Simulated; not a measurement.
The parent structure is C in the diamond structure (space group Fd-3m, No. 227; a = 3.554 Å). Axes: x, y, z lie along the cube axes.

Method: plane-wave PAW DFT at the PBEsol level (unnamed code 420 eV), no SOC.

One thing is altered: the cell is compressed by 1.00 % along z with no lateral relaxation, atoms relaxed at fixed cell.

Predict the stress tensor and what it implies for the stiffness.

Stress of the strained cell less that of the base (GPa, compression positive):
```
   1.49    0.00    0.00
   0.00    1.49    0.00
   0.00    0.00   10.85
```

Then −Δσ_ii/ε with ε = -0.0100 gives relaxed-ion elastic constants: C33 ≈ 1080 GPa, C13 ≈ 149 GPa and C23 ≈ 149 GPa.

No phonon test of stability was made.
